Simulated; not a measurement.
Abridged output:

```
Relaxation: its limit of steps is 50 (relax.max_steps)
Pseudopotential: Mo, paw, valence charge 14
Pseudopotential: Si, paw, valence charge 4
Crystal: 3 atoms, lattice volume = 39.760 Å³
Basis set: ecut = 420 eV, 769 PW (Γ), exchange–correlation on 64×64×64 points (8 copies of the dense FFT grid, shifted against one another)
Bands: 15, of which v1, the nominal top of the filled ones, is band 11 counted from 1 (10 counted from 0)
Symmetry: 16 space group operations
k-points: 1183 of 15625
Functional: x = pbe(κ = 0.804, μ = 0.2195149727645171), c = pbe(β = 0.06672455060314922)
SCF iter   1: F=—  HF=-6229.115233 eV  |F-HF|=—  |Δ(HF+E_count)|=         —  Δρ=4.58e-3  dr2=7.78e-3  ethr=1.77e-3  ⟨swp⟩=5.1  Hψ=100632  notcnv=0
SCF iter   2: F=—  HF=-6229.114221 eV  |F-HF|=—  |Δ(HF+E_count)|=   1.01e-3  Δρ=2.46e-3  dr2=2.25e-3  ethr=3.54e-5  ⟨swp⟩=1.2  Hψ=27473  notcnv=0
SCF 1 converged in 7 iterations: F = -6229.113764 eV  dr2 = 1.05e-10
relax step   1: F+E_penalty+E_count = -6229.11376444 eV  Δ(F+E_penalty+E_count) = +0.000e0 eV  max|allowed force component| = 5.851e-2 eV/Å  Δτ_max = 0.0000 Å  (7 SCF iters, accepted)
Crystal: 3 atoms, lattice volume = 39.760 Å³
SCF iter   1: F=—  HF=-6229.113932 eV  |F-HF|=—  |Δ(HF+E_count)|=         —  Δρ=2.01e-4  dr2=3.19e-5  ethr=1.43e-7  ⟨swp⟩=2.0  Hψ=68985  notcnv=0
SCF iter   2: F=—  HF=-6229.113932 eV  |F-HF|=—  |Δ(HF+E_count)|=   5.47e-7  Δρ=1.07e-4  dr2=8.42e-6  ethr=1.43e-7  ⟨swp⟩=1.1  Hψ=18043  notcnv=0
SCF 2 converged in 5 iterations: F = -6229.113928 eV  dr2 = 2.23e-10
relax step   2: F+E_penalty+E_count = -6229.11392847 eV  Δ(F+E_penalty+E_count) = -1.640e-4 eV  max|allowed force component| = 1.222e-2 eV/Å  Δτ_max = 0.0023 Å  (5 SCF iters, accepted)
Crystal: 3 atoms, lattice volume = 39.760 Å³
SCF iter   1: F=—  HF=-6229.113932 eV  |F-HF|=—  |Δ(HF+E_count)|=         —  Δρ=5.32e-5  dr2=2.26e-6  ethr=1.01e-7  ⟨swp⟩=2.2  Hψ=44886  notcnv=0
SCF iter   2: F=—  HF=-6229.113936 eV  |F-HF|=—  |Δ(HF+E_count)|=   4.06e-6  Δρ=2.80e-5  dr2=5.74e-7  ethr=1.03e-8  ⟨swp⟩=1.0  Hψ=27209  notcnv=0
SCF 3 converged in 5 iterations: F = -6229.113936 eV  dr2 = 1.71e-11
relax step   3: F+E_penalty+E_count = -6229.11393598 eV  Δ(F+E_penalty+E_count) = -7.506e-6 eV  max|allowed force component| = 1.846e-5 eV/Å  Δτ_max = 0.0006 Å  (5 SCF iters, accepted)
SCF converged after 5 iterations
Free energy (F): -6229.113936 eV
Internal energy: -6229.104303 eV  (E = F + TS)
E sigma→0 (E₀):  -6229.109119 eV
Entropy (-TS):   -0.009633 eV (-3.211 meV/atom)
Fermi energy:    16.189138 eV
--- Forces (eV/Å), atoms counted from 1 ---
  atom   1  Mo     0.00000000     0.00000000     0.00000000
  atom   2  Si     0.00000000     0.00000000    -0.00001846
  atom   3  Si     0.00000000     0.00000000     0.00001846
--- Stress (GPa, compression-positive) ---
        5.059960       0.000000       0.000000
        0.000000       5.059960       0.000000
        0.000000       0.000000       5.719015
  P = ⅓ Tr σ = 5.2796 GPa (52.796 kbar)
--- Relaxed structure (3 steps of the walk, 3 accepted, 0 SCFs on fresh bases) ---
  atoms:
    - { symbol: Mo, position: [-4.6269424299522095e-21, -4.626942429952208e-21, -3.1752093525213174e-35] }
    - { symbol: Si, position: [0.33470053441979364, 0.33470053441979364, 1.5404481017182627e-35] }
    - { symbol: Si, position: [0.6652994655802064, 0.6652994655802064, 1.6347612508030544e-35] }
```

Problem. What was computed, and what are the main results?

Solution. MoSi2 (space group I4/mmm, No. 139), 3 atoms in the cell, with Kohn–Sham DFT with the PBE functional, run with PAW and 420 eV plane waves, spin-orbit coupling left out. The last SCF converged to F = -6229.113936 eV, or -2076.3713 eV per atom, at a pressure of 5.28 GPa. The pressure is that of the chosen cell, which was compressed evenly from its relaxed PBE size and held fixed while only the atoms relaxed. The total energy compares only with runs of the same code, potentials and settings.

No symmetry-breaking start was tried, so stability is untested.

Keys are those of the program.
